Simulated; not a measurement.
A periodic model of liquid or glassy (it is in mid-quench) indium oxide (In$_{24}$O$_{35}$): The frame is taken from the quench, at a set temperature of 1080 K (mean kinetic temperature of the ramp that ends there 1202 K), run with the CHGNet potential and a short-range wall. O atoms were pushed apart under 1.9 Å during the dynamics, to hinder bonds among them. The volume is set by the preparation, not predicted. It is a model cell: composition and starting density were chosen by hand, and all elements were melted together. Formal charges leave 2 electrons over. The stretch lasted under a few ps.

```
In24O35
1.0
    9.50719     0.00000     0.00000
    0.00000     9.50719     0.00000
    0.00000     0.00000     9.50719
In O
24 35
Direct
  0.56546   0.66929   0.54269
  0.51540   0.14921   0.98314
  0.34634   0.34022   0.51269
  0.64315   0.42038   0.28636
  0.04926   0.55070   0.04817
  0.21544   0.28379   0.17379
  0.47228   0.50721   0.92086
  0.64319   0.07476   0.38549
  0.99391   0.00259   0.84357
  0.16499   0.36881   0.82650
  0.97536   0.13963   0.48884
  0.23683   0.65903   0.65580
  0.82737   0.23739   0.09292
  0.32325   0.98769   0.32519
  0.96301   0.47474   0.48123
  0.62495   0.89448   0.79577
  0.82349   0.61303   0.83901
  0.00464   0.92954   0.18830
  0.27952   0.04035   0.68423
  0.66837   0.74898   0.18844
  0.83862   0.82873   0.54243
  0.32865   0.84725   0.00184
  0.30697   0.59499   0.24356
  0.67098   0.32029   0.69186
  0.36179   0.66266   0.47045
  0.62864   0.89505   0.56737
  0.08183   0.97366   0.63378
  0.55668   0.42284   0.52483
  0.21659   0.81642   0.27498
  0.49820   0.06703   0.78804
  0.84953   0.82471   0.75433
  0.33788   0.82791   0.76700
  0.15997   0.13701   0.83553
  0.81339   0.46429   0.66890
  0.03961   0.56873   0.82502
  0.34013   0.04060   0.08193
  0.88036   0.02867   0.02765
  0.54004   0.57358   0.14865
  0.54836   0.92744   0.26580
  0.83768   0.61715   0.08274
  0.34128   0.32578   0.97042
  0.33116   0.45539   0.71138
  0.75592   0.16505   0.53094
  0.62046   0.84532   0.00669
  0.02907   0.33373   0.05533
  0.40890   0.37275   0.30234
  0.60162   0.62304   0.78818
  0.63392   0.22357   0.17832
  0.10853   0.87255   0.99769
  0.68432   0.31659   0.91193
  0.72980   0.63141   0.36889
  0.87559   0.35252   0.31244
  0.28747   0.61941   0.01886
  0.39199   0.09704   0.48600
  0.85990   0.96400   0.36599
  0.11595   0.33271   0.58298
  0.11176   0.47964   0.25400
  0.02694   0.67116   0.54172
  0.13096   0.12027   0.35280
```

Level of theory: PBE, scalar-relativistic without spin-orbit coupling (plane waves to 420 eV, PAW). Sampling: the zone centre alone; Fermi-Dirac width 0.1 eV; no spin polarisation.

Problem. What static pressure (without the ions' kinetic part) does the frame have on this sampling and cutoff?

Solution. -0.15 GPa

Problem. Give the DFT forces beside those of the CHGNet potential, and the mean absolute difference of the components.

Solution. 
| atom | Fx | Fy | Fz | Fx CHGNet | Fy CHGNet | Fz CHGNet |
|---|---|---|---|---|---|---|
| In1 | 0.18 | -1.36 | -0.19 | 0.23 | -1.23 | -0.21 |
| In2 | -0.88 | 1.24 | 1.90 | -0.61 | 0.88 | 1.22 |
| In3 | -0.16 | -0.11 | -0.37 | -0.26 | -0.04 | -0.08 |
| In4 | 0.03 | 1.03 | 1.17 | 0.10 | 1.21 | 1.21 |
| In5 | -0.60 | 2.06 | 1.42 | -0.64 | 1.90 | 1.20 |
| In6 | 0.26 | -0.44 | 0.43 | 0.09 | -0.19 | 0.51 |
| In7 | -0.37 | 0.08 | 1.24 | -0.27 | 0.05 | 0.99 |
| In8 | -1.12 | -1.13 | -0.93 | -0.82 | -1.04 | -0.68 |
| In9 | 0.38 | -1.95 | 0.30 | 0.21 | -1.44 | -0.11 |
| In10 | -1.13 | -1.87 | -0.60 | -0.94 | -1.64 | -0.60 |
| In11 | -0.28 | 0.51 | 1.01 | -0.30 | 0.47 | 1.00 |
| In12 | -1.71 | 0.85 | -0.26 | -1.26 | 0.70 | -0.24 |
| In13 | 2.08 | 0.75 | -0.73 | 2.05 | 0.77 | -0.53 |
| In14 | 0.41 | -0.82 | -1.78 | 0.39 | -0.59 | -1.57 |
| In15 | -0.46 | 0.20 | -0.46 | -0.50 | -0.01 | -0.52 |
| In16 | 0.13 | -1.57 | 0.05 | 0.16 | -1.25 | 0.26 |
| In17 | -0.47 | -0.15 | 0.29 | -0.39 | -0.37 | 0.45 |
| In18 | 1.36 | -0.58 | 0.15 | 1.29 | -0.60 | 0.04 |
| In19 | 2.12 | -0.79 | -0.08 | 1.74 | -0.69 | 0.07 |
| In20 | 0.63 | -0.06 | -0.07 | 0.63 | -0.09 | -0.12 |
| In21 | 2.82 | -1.32 | -1.75 | 2.33 | -1.09 | -1.30 |
| In22 | -0.67 | -1.54 | -0.88 | -0.05 | -1.17 | -0.77 |
| In23 | 0.88 | 0.68 | 1.70 | 0.86 | 0.53 | 1.40 |
| In24 | -0.74 | -1.43 | -1.11 | -0.53 | -1.13 | -0.85 |
| O25 | -0.03 | -0.28 | -0.19 | 0.10 | -0.37 | -0.13 |
| O26 | -0.30 | -1.36 | 0.24 | -0.35 | -1.17 | 0.07 |
| O27 | -2.26 | 0.01 | -1.38 | -1.82 | -0.04 | -1.22 |
| O28 | 0.44 | -0.33 | 0.18 | 0.37 | -0.03 | -0.11 |
| O29 | -1.07 | -0.91 | -1.18 | -1.26 | -0.84 | -1.01 |
| O30 | -0.21 | 1.20 | -0.68 | -0.41 | 1.09 | -0.59 |
| O31 | -0.57 | 0.76 | 1.75 | -0.45 | 0.47 | 1.63 |
| O32 | -0.06 | -0.11 | -0.09 | 0.00 | -0.29 | -0.17 |
| O33 | 0.49 | 2.30 | 0.46 | 0.48 | 2.09 | 0.43 |
| O34 | 2.24 | 1.36 | -0.87 | 1.78 | 1.22 | -0.59 |
| O35 | 1.66 | -0.79 | 0.54 | 1.66 | -0.67 | 0.56 |
| O36 | 0.53 | 2.07 | 1.45 | 0.57 | 1.81 | 1.18 |
| O37 | -0.92 | 1.29 | 0.68 | -0.86 | 1.05 | 0.89 |
| O38 | -0.76 | -0.68 | -0.24 | -0.97 | -0.87 | -0.32 |
| O39 | -0.59 | -0.18 | 0.69 | -0.47 | -0.01 | 0.75 |
| O40 | 0.51 | 0.24 | -1.49 | 0.46 | 0.16 | -1.64 |
| O41 | 0.74 | 0.02 | 0.83 | 0.64 | 0.02 | 0.86 |
| O42 | 0.49 | 0.95 | 0.46 | 0.55 | 1.00 | 0.37 |
| O43 | 0.96 | 1.39 | 2.52 | 0.66 | 1.24 | 1.85 |
| O44 | -1.35 | 1.04 | -1.69 | -1.45 | 0.91 | -1.67 |
| O45 | -0.18 | -1.76 | -1.92 | -0.11 | -1.67 | -1.80 |
| O46 | -2.13 | -0.33 | -0.63 | -1.79 | -0.17 | -0.78 |
| O47 | -0.19 | 0.84 | -0.75 | -0.35 | 0.80 | -0.59 |
| O48 | -0.89 | -1.09 | 0.68 | -0.92 | -0.98 | 0.40 |
| O49 | -1.03 | -0.32 | 0.01 | -1.02 | -0.35 | 0.02 |
| O50 | -0.86 | -0.53 | 0.18 | -0.85 | -0.51 | 0.55 |
| O51 | -0.46 | 0.71 | 1.54 | -0.48 | 0.55 | 1.40 |
| O52 | -1.48 | -0.67 | 0.38 | -1.58 | -0.74 | 0.45 |
| O53 | 0.00 | 0.30 | -0.22 | -0.21 | 0.02 | -0.16 |
| O54 | 0.81 | 1.89 | 2.27 | 0.80 | 1.56 | 1.93 |
| O55 | 0.71 | -0.31 | -0.76 | 0.73 | -0.16 | -0.85 |
| O56 | -0.20 | -0.58 | -0.53 | -0.15 | -0.51 | -0.43 |
| O57 | 1.89 | 0.99 | 0.61 | 1.98 | 0.81 | 0.70 |
| O58 | 0.08 | 0.56 | -0.01 | 0.16 | 0.63 | -0.04 |
| O59 | 1.30 | 0.04 | -3.33 | 1.03 | 0.03 | -2.73 |
(forces in eV/Å)
Mean absolute difference 0.156 eV/Å against an r.m.s. DFT component of 1.07 eV/Å.
